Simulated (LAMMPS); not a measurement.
Consider Cu (fcc), 256 atoms, at 1630 K and 0 GPa, heated as the crystal in molecular dynamics.

Method: classical MD, pair style bop, file AlCu.bop.table, run in LAMMPS.

Task: Estimate the state found, the volume per atom, the self-diffusion coefficient of Cu (not corrected for cell size), the density for this model.

Result: state found: liquid; volume per atom: 12.38 ± 0.06 Å³/atom; self-diffusion coefficient of Cu (not corrected for cell size): (4.8 ± 0.4) × 10^-5 cm²/s; density: 8.52 ± 0.04 g/cm³.

Caution: enthalpy drifts during the constant-pressure average: a transition or slow ageing. The volume and density come from that average, so they may include part of the melting and not be those of the settled liquid. Caution: a run this short can hold a crystal over, or a liquid under, the potential's own melting point, which these runs don't give.
